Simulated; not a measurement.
System: ZrAg (P4/nmm, No. 129). Method: r²SCAN+rVV10 (plane waves, PAW).

Settings: plane-wave cutoff 560 eV, 16×16×8 k mesh (along the axes of the cell as run), Fermi–Dirac smearing 0.05 eV, no spin polarisation, scalar-relativistic PAW data made under PBE.

Computed at the level's own relaxed cell.

### Question
Predict the lattice constant a and lattice parameter c.

### Answer

- lattice constant a = 3.464 Å
- lattice parameter c = 6.582 Å

The run finds no gap.

Static lattice: no zero-point or thermal effects.

The program is an electronic-structure code.
